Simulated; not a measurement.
Starting structure for Ge on the (111) surface of germanium (H on every top atom; a constructed slab, bottom: 1 H on 1 bottom sites), one in a cell of 57 Å², started at the site 'bridge H-H (span 4.1 Å)'.

```
CELL_PARAMETERS angstrom
      8.14587     0.00000     0.00000
     -4.07294     7.05453     0.00000
      0.00000     0.00000    33.00000
ATOMIC_POSITIONS crystal
  Ge 0.00000 0.00000 0.33624
  Ge 0.00000 0.50000 0.33624
  Ge 0.50000 0.00000 0.33624
  Ge 0.50000 0.50000 0.33624
  Ge 0.16667 0.33333 0.36144
  Ge 0.16667 0.83333 0.36144
  Ge 0.66667 0.33333 0.36144
  Ge 0.66667 0.83333 0.36144
  Ge 0.16667 0.33333 0.43649
  Ge 0.16667 0.83333 0.43649
  Ge 0.66667 0.33333 0.43649
  Ge 0.66667 0.83333 0.43649
  Ge 0.33333 0.16667 0.46149
  Ge 0.33333 0.66667 0.46149
  Ge 0.83333 0.16667 0.46149
  Ge 0.83333 0.66667 0.46149
  Ge 0.33333 0.16667 0.53687
  Ge 0.33333 0.66667 0.53687
  Ge 0.83333 0.16667 0.53687
  Ge 0.83333 0.66667 0.53687
  Ge 0.00000 0.00000 0.56189
  Ge 0.00000 0.50000 0.56189
  Ge 0.50000 0.00000 0.56189
  Ge 0.50000 0.50000 0.56189
  Ge 0.00000 0.00000 0.63704
  Ge 0.00000 0.50000 0.63704
  Ge 0.50000 0.00000 0.63704
  Ge 0.50000 0.50000 0.63704
  Ge 0.16667 0.33333 0.66079
  Ge 0.16667 0.83333 0.66079
  Ge 0.66667 0.33333 0.66079
  Ge 0.66667 0.83333 0.66079
  H  0.00000 0.00000 0.28905
  H  0.00000 0.50000 0.28905
  H  0.50000 0.00000 0.28905
  H  0.50000 0.50000 0.28905
  H  0.16667 0.33333 0.70801
  H  0.16667 0.83333 0.70801
  H  0.66667 0.33333 0.70801
  H  0.66667 0.83333 0.70801
  Ge 0.16667 0.08333 0.73165
```

All values below come from PBE (plane waves to 420 eV, PAW).

Slab: 41 atoms, 13.8 Å thick at the start with caps and adatoms under the adsorbate (thin: gaps and levels are the slab's own); k 3x3x1, smearing 0.01 eV, dipole-corrected; 20 atoms held, the rest relaxed; held to the start's symmetry, so lower structures may exist; spin-polarised, no spin-orbit, no U, no dispersion correction. Held atoms (counted from 1): 1, 2, 3, 4, 5, 6, 7, 8, 9, 10, 11, 12, 13, 14, 15, 16, 33, 34, 35, 36.

Which atoms move most when this structure relaxes, how far, and what energy is gained?

the energy falls by 0.39 eV. The run ends with a moment of 0.0 μB a cell, a value that depends on the mesh. At the end it is bonded to 3 Ge. In PBE it is, or lies within 0.03 eV of, the lowest of the starts that converged. Moves over a fifth of the largest (Å, atoms counted from 1):

| atom | Δx | Δy | Δz |
|---|---|---|---|
| Ge41 | -0.08 | -0.05 | -0.67 |
| Ge26 | -0.17 | -0.10 | -0.05 |
| H37 | -0.13 | 0.12 | -0.06 |
| H38 | 0.03 | -0.17 | -0.06 |
| Ge31 | -0.15 | -0.09 | 0.06 |
| Ge25 | -0.09 | -0.05 | 0.13 |
| H40 | -0.14 | -0.08 | 0.04 |
| Ge29 | -0.06 | 0.08 | -0.10 |
| Ge30 | 0.04 | -0.10 | -0.10 |

Path of the relaxation:

| step | E − E_final (eV) | largest force component (eV/Å) |
|---|---|---|
| 1 | 0.392 | 0.664 |
| 2 | 0.238 | 0.442 |
| 3 | 0.119 | 0.269 |
| 4 | 0.040 | 0.230 |
| 5 | 0.017 | 0.352 |
| 6 | 0.001 | 0.055 |
| 7 | 0.001 | 0.055 |
| 8 | 0.000 | 0.021 |
